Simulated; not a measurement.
Gap of a bare MgO wire along [100], square section, 8 atoms a period at several levels, all on one geometry.

Levels: PBE (plane waves to 420 eV, PAW); r2SCAN (plane waves to 500 eV, PAW); the program with HSE06. Unmarked values and the geometry are of the first. Mesh 1×1×8. No spin polarisation. Periodic along z alone, with about 11 Å of vacuum beside it. An idealised model, cut from the bulk lattice. Only distortions within the start's symmetry and period were free. HSE06 ran on a 1×1×5 mesh and at PBE's edge points.

```tsv
level	gap (eV)
PBE	3.22
r2SCAN	3.88
HSE06	…
```

Question: What belongs in the gaps?

Answer: 
- HSE06, gap (eV): 4.56
